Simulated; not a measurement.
**Equilibrium lattice constant a of HgF (I4/mmm, No. 139; structure not from a measured cell) at several levels of theory**

No measured value is used here.

```json
[
 {"level (code)": "LDA", "value (Å)": "3.536"},
 {"level (code)": "PBE", "value (Å)": "?"},
 {"level (code)": "PBEsol", "value (Å)": "3.679"},
 {"level (code)": "PBE-D3(BJ)", "value (Å)": "3.750"},
 {"level (code)": "r²SCAN", "value (Å)": "3.672"},
 {"level (code)": "r²SCAN-D4", "value (Å)": "?"},
 {"level (code)": "r²SCAN+rVV10", "value (Å)": "?"},
 {"level (code)": "HSE06", "value (Å)": "3.836"}
]
```

### Question
Some entries are withheld; supply them.

### Answer

- PBE, value (Å): 3.893
- r²SCAN-D4, value (Å): 3.636
- r²SCAN+rVV10, value (Å): 3.593

Density-functional levels without +SOC have no spin–orbit coupling. LDA, PBE, PBEsol, PBE-D3(BJ), r²SCAN, r²SCAN-D4, r²SCAN+rVV10, HSE06: the relaxation could not lower the start's symmetry, so the cell can be a saddle point above a distorted one. K meshes differ between the levels. The program's density-functional and Hartree–Fock values are scalar-relativistic unless marked +SOC, with PAW data made under PBE.
